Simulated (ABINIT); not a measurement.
Input and output of a self-consistent single point for TiO (P-6m2, 2 atoms in the cell) (ABINIT)

Computed with PBEsol, norm-conserving pseudopotentials (PseudoDojo nc-sr-04 PBEsol standard) (plane waves; ABINIT 10.0.3).

Input:

```
# TiO, PseudoDojo nc-sr-04 PBEsol standard
pp_dirpath "./"
pseudos "Ti.upf, O.upf"
acell 3*1.0 Angstrom
rprim
         2.8225247963   -0.0000002027    0.0000000000
        -1.4112622226    2.4443782778    0.0000000000
         0.0000000000    0.0000000000    2.8362750000
natom 2
ntypat 2
znucl 22 8
typat 1 2
xred
         0.6666666667    0.3333333333    0.0000000000
         0.0000000000    0.0000000000    0.5000000000
ecut 42
ixc -116133
occopt 3
tsmear 0.00367493
nband 14
kptopt 1
ngkpt 13 13 12
nshiftk 1
shiftk 0 0 0
nstep 80
tolvrs 1.0e-11
prtwf 0
prtden 0
```

Output, abridged:

```
 Symmetries : space group P-6 m 2 (#187); Bravais hP (primitive hexag.)

 -outvars: echo values of preprocessed input variables --------
            acell      1.8897261329E+00  1.8897261329E+00  1.8897261329E+00 Bohr
             ecut      4.20000000E+01 Hartree
              ixc     -116133
         kptrlatt       13    0    0      0   13    0      0    0   12
          kptrlen      6.43173959E+01
            natom           2
            nband          14
            ngfft          32      32      32
             nkpt         147
            nstep          80
             nsym          12
           ntypat           2
           occopt           3
            rprim      2.8225247963E+00 -2.0270000000E-07  0.0000000000E+00
                      -1.4112622226E+00  2.4443782778E+00  0.0000000000E+00
                       0.0000000000E+00  0.0000000000E+00  2.8362750000E+00
          spgroup         187
           tolvrs      1.00000000E-11
           tsmear      3.67493000E-03 Hartree
            typat      1  2
             xred      6.6666666670E-01  3.3333333330E-01  0.0000000000E+00
                       3.3333336091E-11 -3.3333336091E-11  5.0000000000E-01
            znucl       22.00000    8.00000

== DATASET  1 ==================================================================

 Real(R)+Recip(G) space primitive vectors, cartesian coordinates (Bohr,Bohr^-1):
 R(1)=  5.3337989 -0.0000004  0.0000000  G(1)=  0.1874836  0.1082437  0.0000000
 R(2)= -2.6668991  4.6192055  0.0000000  G(2)=  0.0000000  0.2164875  0.0000000
 R(3)=  0.0000000  0.0000000  5.3597830  G(3)=  0.0000000  0.0000000  0.1865747
 Unit cell volume ucvol=  1.3205386E+02 bohr^3
 Angles (23,13,12)=  9.00000000E+01  9.00000000E+01  1.20000000E+02 degrees

 getcut: wavevector=  0.0000  0.0000  0.0000  ngfft=  32  32  32
         ecut(hartree)=     42.000   => boxcut(ratio)=   2.04651

12 -116133 2 -1 1586                          pspcod,pspxc,lmax,lloc,mmax
     nproj     2     2     2

12 -116133 2 -1 936                           pspcod,pspxc,lmax,lloc,mmax
     nproj     2     2     1

   3.77969462E+02                                ecore*ucvol(ha*bohr**3)

_setup2: Arith. and geom. avg. npw (full set) are    1716.693    1716.681

--- !BeginCycle
solver: {iscf: 7, nstep: 80, nline: 4, wfoptalg: 0, }
tolerances: {tolvrs: 1.00E-11, }
...

     iter   Etot(hartree)      deltaE(h)  residm     vres2
 ETOT  1  -75.756417002785    -7.576E+01 3.301E-01 3.422E+02
 ETOT  2  -75.490318265437     2.661E-01 8.682E-02 1.484E+03
 ETOT  3  -75.893698308490    -4.034E-01 9.111E-03 9.584E+00
 ETOT  4  -75.896118300120    -2.420E-03 1.184E-02 8.161E-01
 ETOT  5  -75.896225971307    -1.077E-04 1.978E-03 2.811E-01
 ETOT  6  -75.896282943530    -5.697E-05 3.932E-03 9.765E-03
 ETOT  7  -75.896285207597    -2.264E-06 1.782E-04 7.165E-04
 ETOT  8  -75.896285390556    -1.830E-07 3.542E-04 1.127E-06
 ETOT  9  -75.896285390848    -2.926E-10 8.573E-05 8.583E-08
 ETOT 10  -75.896285390875    -2.699E-11 1.604E-04 1.808E-09
 ETOT 11  -75.896285390876    -1.009E-12 3.661E-05 3.832E-12

 At SCF step   11       vres2   =  3.83E-12 < tolvrs=  1.00E-11 =>converged.

 Cartesian components of stress tensor (hartree/bohr^3)
  sigma(1 1)=  3.01466894E-04  sigma(3 2)=  0.00000000E+00
  sigma(2 2)=  3.01466893E-04  sigma(3 1)=  0.00000000E+00
  sigma(3 3)=  3.85795810E-04  sigma(2 1)= -5.97965875E-14

 ----iterations are completed or convergence reached----

 reduced coordinates (array xred) for    2 atoms
       0.666666666700      0.333333333300      0.000000000000
       0.000000000033     -0.000000000033      0.500000000000
 cartesian forces (eV/Angstrom) at end:
    1      0.00000000000000     0.00000000000000    -0.00000000000000
    2     -0.00000000000000    -0.00000000000000    -0.00000000000000
 frms,max,avg= 2.8354414E-23 4.9111286E-23   0.000E+00  0.000E+00  0.000E+00 e/A
 length scales=  1.889726132886  1.889726132886  1.889726132886 bohr
              =  1.000000000000  1.000000000000  1.000000000000 angstroms
 Fermi (or HOMO) energy (hartree) =   0.45461   Average Vxc (hartree)=  -0.48282
 Eigenvalues (hartree) for nkpt= 147  k points:
 kpt#   1, nband= 14, wtk=  0.00049, kpt=  0.0000  0.0000  0.0000 (reduced coord)
  -1.65879   -0.78767   -0.77438   -0.77438   -0.34286    0.24980    0.24980    0.25615
   0.34772    0.51050    0.51544    0.51544    0.53140    0.53140
      occupation numbers for kpt#   1
   2.00000    2.00000    2.00000    2.00000    2.00000    2.00000    2.00000    2.00000
   2.00000    0.00000    0.00000    0.00000    0.00000    0.00000
 prteigrs : prtvol=0 or 1, do not print more k-points.

--- !EnergyTerms
comment             : Components of total free energy in Hartree
kinetic             :  3.46405555961310E+01
hartree             :  1.30931952396188E+01
xc                  : -1.28422131317250E+01
Ewald energy        : -6.06326782206520E+01
psp_core            :  2.86223708691127E+00
local_psp           : -5.08637984769722E+01
non_local_psp       : -2.15342655201803E+00
internal            : -7.58961284587062E+01
'-kT*entropy'       : -1.56932169956356E-04
total_energy        : -7.58962853908762E+01
total_energy_eV     : -2.06524295531924E+03
band_energy         : -6.63392502557652E+00
...

-Cartesian components of stress tensor (GPa)         [Pressure= -9.6965E+00 GPa]
- sigma(1 1)=  8.86946074E+00  sigma(3 2)=  0.00000000E+00
- sigma(2 2)=  8.86946072E+00  sigma(3 1)=  0.00000000E+00
- sigma(3 3)=  1.13505027E+01  sigma(2 1)= -1.75927605E-09

 Calculation completed.
```

The run converged in 11 iterations.

The starting cell comes from a database of computed structures (which also holds hypothetical and non-ambient phases and stackings), without a prior relaxation at this level. Its lattice was rescaled by a random factor within 2.5 % of one. Spin polarisation is off, so a magnetic state, if there is one, cannot be reached. With a pressure of about -10 GPa the cell is away from its equilibrium volume at this level.

Cost on one core of a shared machine: roughly 90 s.
